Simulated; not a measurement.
Consider ZnSe in the zinc blende structure (space group F-43m, No. 216; a = 5.6337 Å).

Structures relaxed with PBEsol, no spin-orbit coupling, earlier PAW set.

Base:

Simulated powder pattern, Cu Kα1, λ = 1.54056 Å (kinematic, ideal powder, no thermal factors, no anomalous dispersion; the 14 strongest lines at most, above 2 %, up to 2θ = 90°):

```csv
2θ (°),I/Imax (%),hkl
27.40,100,(111)
45.50,73,(220)
53.93,44,(311)
66.31,11,(400)
73.16,17,(331)
84.11,23,(422)
```

It is then changed as follows: full substitution Zn → Mg, then cell and atoms are relaxed.

After the change:

Simulated powder pattern, Cu Kα1, λ = 1.54056 Å (kinematic, ideal powder, no thermal factors, no anomalous dispersion; the 14 strongest lines at most, above 2 %, up to 2θ = 90°):

| 2θ (°) | I/Imax (%) | hkl |
|---|---|---|
| 25.97 | 100 | (111) |
| 30.08 | 21 | (200) |
| 43.06 | 59 | (220) |
| 50.97 | 45 | (311) |
| 53.42 | 5.5 | (222) |
| 62.53 | 9.6 | (400) |
| 68.88 | 18 | (331) |
| 70.93 | 7.3 | (420) |
| 78.93 | 19 | (422) |
| 84.78 | 14 | (511) |

The indices refer to each structure's own conventional cell; one index is shown for lines that coincide.

Stability against distortions was not tested. For MgSe in this form, whether it has been made was not checked. This is not the structure that MgSe has at room temperature and ambient pressure.
